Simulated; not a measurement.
A structure of zinc blende BN, (110) cell, strained to BN -3.0% (held in plane at the lattice of BN strained by -3 %) off equilibrium:

```xyz
4
Lattice="2.4862 0.0000 0.0000 0.0000 3.5160 0.0000 0.0000 0.0000 2.6169" Properties=species:S:1:pos:R:3 pbc="T T T"
B      0.0000     0.0000     0.0000
N      1.2431     0.8790     0.0000
B      1.2431     1.7580     1.3084
N      0.0000     2.6370     1.3084
```

Computed with PBE (plane waves to 420 eV, PAW). Scalar-relativistic, without spin–orbit coupling. Its k-point mesh 12×9×12, Fermi–Dirac width 0.01 eV.

Question: What forces act on the atoms (eV/Å, in the order given), and what is the pressure?

Answer: 
```csv
atom,Fx,Fy,Fz
B1,0.000,-0.179,0.000
N2,0.000,0.179,0.000
B3,0.000,-0.179,0.000
N4,0.000,0.179,0.000
```

Pressure: 17.06 GPa.
